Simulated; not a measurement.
Start from LiF in the rock salt structure (space group Fm-3m, No. 225; a = 4.0679 Å). Axes: x, y, z lie along the cube axes.

Calculations: PBE/PAW, spin-orbit coupling left out.

Now apply this change: uniaxial strain ε_xx = +2.14 %, all other strain components held at zero, atoms relaxed at fixed cell.

### Question
What does the calculation give for the valence-band top at Γ and stress after the change?

### Answer
The valence-band top at Γ (three highest levels, from the VBM) comes out as 0.00, -0.05, -0.05 eV; the stress (xx, yy, zz, yz, xz, xy; compression positive) amounts to (-2.03, -0.94, -0.94, 0.00, 0.00, 0.00) GPa.

The levels and masses belong to the bands next to the band gap. Stability against distortions was not tested.
